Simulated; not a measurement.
## Carrier properties of BN under load (space group R3m)

Given:

```xyz
2
Lattice="0.0321 1.7937 1.7937 1.7937 0.0321 1.7937 1.7937 1.7937 0.0321" Properties=species:S:1:pos:R:3 pbc="T T T"
B      0.0012     0.0012     0.0012
N      0.9036     0.9036     0.9036
```

Computed with PBE, rigid bands (plane waves, PAW, scalar-relativistic). Condition of this run: biaxial stress in (111) of 27 GPa (compression positive) (the target of the relaxation). How the cell was made: cell and atoms relaxed with PBEsol, then loaded as said.

```
Item                                                                                                                                                           Value
---------------------------------------------------------------------------------------------------------------------------------------  ---------------------------
band gap                                                                                                                                                     4.43 eV
electron conductivity mass (300 K, dilute)                                                                                                                   0.39 mₑ
hole conductivity mass (300 K, dilute)                                                                                                                       0.66 mₑ
effective density of states N_c (300 K)                                                                                                                  2.2e19 cm⁻³
effective density of states N_v (300 K)                                                                                                                  4.9e19 cm⁻³
density-of-states mass, electrons                                                                                                                            0.91 mₑ
density-of-states mass, holes                                                                                                                                1.56 mₑ
Seebeck coefficient, n-type 1e19 cm⁻³, 300 K                                                                                                               -284 μV/K
best n-type power factor at 300 K for τ = 10 fs (best axis; densities from 1e16 to 1e21 cm⁻³ tried, whether or not they can be reached)  9.2 μW/(cm·K²) at 1e20 cm⁻³
Seebeck coefficient, p-type 1e19 cm⁻³, 300 K                                                                                                                351 μV/K
```

Rigid bands; masses and Seebeck coefficients take one relaxation time τ for all states and one kind of carrier; polarons and phonon drag are left out. Spin-orbit coupling is left out. Geometry: cell and atoms relaxed with PBEsol.
